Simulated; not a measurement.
ZnS in the zinc blende type, held in plane at the (001) lattices named and relaxed along the normal at PBE; tensile side. Left out are strains over 5 %, unequal in-plane strains and gaps under 0.1 eV.

Calculation: PBE (plane waves to 420 eV, PAW). Scalar-relativistic, without spin–orbit coupling, which has only a small effect on the band edges of ZnS.

```json
[
 {"in-plane lattice of": "Si", "in-plane strain (%)": "0.5200", "PBE gap (eV)": "1.97"},
 {"in-plane lattice of": "ZnS +2 %", "in-plane strain (%)": "2.000", "PBE gap (eV)": "withheld"},
 {"in-plane lattice of": "ZnSe -3 %", "in-plane strain (%)": "2.160", "PBE gap (eV)": "1.84"},
 {"in-plane lattice of": "ZnSe -2 %", "in-plane strain (%)": "3.210", "PBE gap (eV)": "1.76"},
 {"in-plane lattice of": "BeTe", "in-plane strain (%)": "4.050", "PBE gap (eV)": "1.70"},
 {"in-plane lattice of": "MgS", "in-plane strain (%)": "4.680", "PBE gap (eV)": "1.65"}
]
```

Task: Fit y = a + b x to the rows shown by least squares, with x the second column and y the third, and predict the withheld row.

Result: The fit gives a = 2.008 and b = -0.0766, with a root-mean-square miss of 0.002 on the rows shown. At x = 2.000 it predicts 1.85; the run gives 1.85, a miss of 0.00.
